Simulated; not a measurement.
DFT, LDA, plane waves, the program's default PAW files: K3AuO (from the phase in space group 221, mp-9200) (OK3Au), 5 atoms. Basis and mesh were picked for this test and aren't claimed converged.

- cell: 5.22, 5.22, 5.22 Å; 90, 90, 90°
- task: single point
- k mesh: 4×4×4
- hamiltonian.xc: lda
- kind of files: paw
- scf.occupations.method: fermi_dirac
- scf.occupations.width: 0.05 eV
- output.forces: true
- binding of workers (--pin): off
- k-point pools (--kpoint-pools): 1
- memory maximum (--max-ram): 8GiB
- accuracy: medium (default)
- basis.precision: auto (default)
- basis.xc_grid: 1 (default)
- scf.eigensolver.kind: auto (default)
- scf.convergence.dr2_threshold: 1.42596e-07 (default)
- scf.lower_state_search: light (default)
- k-points after symmetry: 10
- bands at the start: 31
- electrons: 52
- plane waves at Γ: 2801
- cutoff (eV): 420
- FFT grid: 36×36×36
- symmetry operations: 48

Settings of this run: scf.mixing.algorithm = anderson, scf.mixing.preconditioner = auto, scf.mixing.ndim = 1, scf.algorithm = auto; 4 threads.

```tsv
iteration	dr2 (eV)	Hψ
1	1.44e-1	1268
2	9.16e-2	629
3	8.10e-2	549
4	6.85e-2	624
5	6.05e-2	545
6	5.34e-2	624
7	4.68e-2	542
8	4.18e-2	619
9	3.65e-2	536
10	3.27e-2	614
11	2.86e-2	533
12	2.55e-2	610
13	2.23e-2	529
14	1.99e-2	609
…	…	…
38	8.56e-4	523
39	7.49e-4	507
40	6.58e-4	522
41	5.75e-4	522
42	5.05e-4	498
43	4.41e-4	498
44	3.87e-4	498
45	3.38e-4	498
…	…	…
68	1.60e-5	498
69	1.40e-5	506
70	1.22e-5	515
71	1.07e-5	848
72	1.13e-5	1384
73	1.52e-7	686
74	3.72e-10	917
75	3.82e-10	921
```

It converged after 75 SCF iterations (all cycles of the run, searches included).

Problem. The cycle is slow. Which setting should be changed?

Solution. Several could match; the one computed here: scf.mixing.ndim = not set (8 SCF iterations (all cycles of the run, searches included)) or scf.mixing.ndim = 4 (8 SCF iterations (all cycles of the run, searches included)) or scf.mixing.ndim = 16 (8 SCF iterations (all cycles of the run, searches included)), all else kept. With more settings changed, the fewest of all runs of this system: scf.mixing.algorithm = auto (default), scf.mixing.ndim = not set, scf.algorithm = direct_min (6). The first change moves the result by: energy under 0.001 meV/atom. Counts are of single runs.

Keys are those of the program.
